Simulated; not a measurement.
# Energy of RuAl (space group No. 166) less that of CsCl-type RuAl, by level of theory

No measured value is used here. The No. 166 structure is a hypothetical CuPt-type ordering of Ru and Al.

```json
[
 {"level (code)": "PBE", "value (meV/atom)": "284"},
 {"level (code)": "PBEsol", "value (meV/atom)": "295"},
 {"level (code)": "PBE-D3(BJ)", "value (meV/atom)": "308"},
 {"level (code)": "r²SCAN", "value (meV/atom)": "328"},
 {"level (code)": "HSE06", "value (meV/atom)": "332"}
]
```

HSE06: exact exchange on metals is sensitive to the k mesh and can open a false gap. Values are at the level's own relaxed cell; under HSE06 this holds for the CsCl-type phase only, and the No. 166 phase is at its r²SCAN cell. The program's density-functional and Hartree–Fock values are scalar-relativistic unless marked +SOC, with PAW data made under PBE.

The program is a quantum-chemistry and plane-wave code.
